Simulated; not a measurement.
# A computed series for P: pressure series

Base system: P in the black-P type structure (space group Cmce, No. 64).

```yaml
crystal:
  lattice:
    - [1.67496, -4.94909, 0.00000]
    - [1.67496, 4.94909, 0.00000]
    - [0.00000, 0.00000, 3.82668]
  atoms:
    - { symbol: P, position: [0.88882, 0.11118, 0.05683] }
    - { symbol: P, position: [0.11118, 0.88882, 0.94317] }
    - { symbol: P, position: [0.38882, 0.61118, 0.44317] }
    - { symbol: P, position: [0.61118, 0.38882, 0.55683] }
```

Cell and atoms are relaxed at each pressure.

The values are results of PBEsol-D3(BJ) (PAW, no spin-orbit coupling), not measurements.

Only one of these changes the space group of the base. Which?
A. P = −1 GPa
B. P = −2 GPa
C. P = 60 GPa

C, P = 60 GPa. Computed: P = 60 GPa: Fmmm (No. 69)

Relaxations can't break the symmetry they start with, and stability was not tested. The cell may lie outside the range where this phase exists.
